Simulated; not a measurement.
Start from Ag in the fcc (Cu type) structure (space group Fm-3m, No. 225; relaxed with 0.1 eV smearing).

```xyz
1
Lattice="0.0000 2.0269 2.0269 2.0269 0.0000 2.0269 2.0269 2.0269 0.0000" Properties=species:S:1:pos:R:3 pbc="T T T"
Ag     0.0000     0.0000     0.0000
```

Cartesian axes are those of the cell as printed.

All numbers come from Kohn–Sham DFT with the PBEsol functional, run with PAW and 420 eV plane waves, scalar-relativistic without spin-orbit coupling.

Strains are applied to the cell and any free atomic positions relax; under biaxial strain the out-of-plane vector relaxes too.

One change was made to it. Results:

```csv
quantity,base,after
energy relative to the base (free energy F),0 meV/atom,+4.8 meV/atom
"pressure (mean of the normal stresses, compression positive)",0.0 GPa,1.6 GPa
```

Q: Name the change that was made.
A) biaxial strain −2.00 %, plane normal [001], relaxed out of plane
B) biaxial strain −3.00 %, plane normal [001], relaxed out of plane
C) biaxial strain −2.50 %, plane normal [001], relaxed out of plane
D) biaxial strain +0.50 %, plane normal [001], relaxed out of plane

A: A, biaxial strain −2.00 %, plane normal [001], relaxed out of plane. For comparison, the energy relative to the base in the other runs: biaxial strain −2.50 %, plane normal [001], relaxed out of plane gives +7.7 meV/atom; biaxial strain −3.00 %, plane normal [001], relaxed out of plane gives +11 meV/atom; biaxial strain +0.50 %, plane normal [001], relaxed out of plane gives +0.2 meV/atom.

No phonon test of stability was made.
